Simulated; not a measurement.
Consider CaO in the rock salt structure (space group Fm-3m, No. 225; a = 4.831 Å).

The values are results of PBE, PAW, 420 eV (no spin-orbit coupling), not measurements.

Base values:

| Property | Value |
|---|---|
| Gap character | indirect, Γ → X |
| Hole mass | 0.35, 2.9, 2.9 mₑ (at Γ) |

It is then changed as follows: every lattice vector is stretched by 1.50 %, atoms relaxed at fixed cell.

### Question
What happens to the mean gap deformation potential ΔEg/Δln V?

### Answer
The mean gap deformation potential ΔEg/Δln V amounts to +0.1 eV.

### Question
How does this affect the gap character?

### Answer
The gap character is still indirect, Γ → X.

### Question
Predict the new hole mass.

### Answer
The hole mass (degenerate bands, along [100]) goes from 0.35, 2.9, 2.9 mₑ (at Γ) to 0.36, 2.9, 2.9 mₑ (at Γ).

The cells carry an imposed strain or load. Masses are band curvatures over ±0.01 Å⁻¹ around the edge. No phonon test of stability was made.
